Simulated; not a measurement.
A 96-atom cell of C on the Al site (broken-bond start) in wurtzite AlN, charge +1, off equilibrium (a step of a relaxation). All values below come from PBE, PAW (plane waves to 420 eV). 2×2×2 shifted k-points, no spin polarisation. The relaxation began from the geometry relaxed at the charge before, with small random moves. Other starts of this defect can end lower.

```
96
Lattice="9.391 0.000 0.000 0.000 10.844 0.000 0.000 0.000 10.036" Properties=species:S:1:pos:R:3 pbc="T T T"
C     -0.025     1.817     4.543
Al    -0.018     3.568     2.393
Al     1.517     0.943     2.390
Al     1.554     4.438     5.004
N     -0.003     1.796     1.777
N     -0.020     3.301     4.394
N      1.291     1.062     4.389
N      1.567     4.516     1.915
Al    -0.006     1.806     9.810
Al    -0.001     3.607     7.538
Al     1.538     0.898     7.534
Al     1.561     4.532    10.025
N      0.003     1.796     7.250
N     -0.004     3.680     9.471
N      1.619     0.870     9.459
N      1.542     4.508     6.905
Al    -0.003     7.209     5.008
Al    -0.001     9.022     2.479
Al     1.558     6.321     2.487
Al     1.485     9.976     5.012
N     -0.005     7.223     1.886
N      0.015     9.020     4.401
N      1.537     6.274     4.401
N      1.557     9.942     1.909
Al    -0.005     7.227    10.002
Al    -0.015     9.040     7.510
Al     1.558     6.315     7.500
Al     1.569     9.934    10.027
N     -0.005     7.230     6.913
N     -0.005     9.040     9.422
N      1.567     6.329     9.414
N      1.561     9.968     6.883
Al     3.098     1.849     4.990
Al     3.135     3.621     2.474
Al     4.693     0.896     2.493
Al     4.686     4.541     5.002
N      3.122     1.807     1.924
N      3.144     3.602     4.399
N      4.702     0.909     4.403
N      4.688     4.531     1.888
Al     3.136     1.802    10.029
Al     3.126     3.615     7.512
Al     4.682     0.905     7.497
Al     4.689     4.522    10.001
N      3.123     1.801     6.886
N      3.125     3.612     9.425
N      4.687     0.911     9.419
N      4.695     4.520     6.916
Al     3.105     7.234     4.992
Al     3.123     9.049     2.490
Al     4.688     6.337     2.479
Al     4.691     9.944     5.007
N      3.119     7.235     1.897
N      3.095     9.086     4.400
N      4.689     6.354     4.398
N      4.688     9.940     1.885
Al     3.126     7.235    10.010
Al     3.118     9.044     7.494
Al     4.692     6.337     7.499
Al     4.687     9.943     9.999
N      3.117     7.232     6.900
N      3.127     9.032     9.408
N      4.692     6.329     9.419
N      4.692     9.938     6.914
Al     6.291     1.846     4.976
Al     6.246     3.622     2.475
Al     7.882     0.923     2.381
Al     7.823     4.431     4.983
N      6.250     1.809     1.920
N      6.250     3.615     4.387
N      8.087     1.081     4.399
N      7.818     4.513     1.908
Al     6.244     1.803    10.024
Al     6.267     3.612     7.503
Al     7.816     0.919     7.532
Al     7.815     4.528    10.026
N      6.280     1.807     6.899
N      6.259     3.613     9.423
N      7.763     0.871     9.472
N      7.829     4.494     6.907
Al     6.274     7.231     4.992
Al     6.258     9.043     2.480
Al     7.826     6.322     2.485
Al     7.870     9.954     5.001
N      6.262     7.234     1.901
N      6.291     9.082     4.405
N      7.846     6.271     4.399
N      7.827     9.937     1.922
Al     6.252     7.231    10.012
Al     6.269     9.044     7.500
Al     7.822     6.319     7.499
Al     7.813     9.929    10.028
N      6.266     7.233     6.900
N      6.255     9.031     9.421
N      7.813     6.329     9.420
N      7.821     9.950     6.905
```

Which atoms (counted from 1) feel the largest forces, and how much energy is released by the end of this relaxation?


| atom | Fx | Fy | Fz | size (eV/Å) |
|---|---|---|---|---|
| N7 | -1.72 | 0.99 | 0.21 | 2.00 |
| N6 | 0.17 | -1.78 | 0.17 | 1.79 |
| N71 | 1.57 | 0.61 | 0.12 | 1.69 |
| Al68 | -0.43 | 0.49 | 0.49 | 0.82 |
| Al11 | 0.75 | 0.03 | 0.15 | 0.76 |
Relaxation lowers the energy by 0.84 eV.
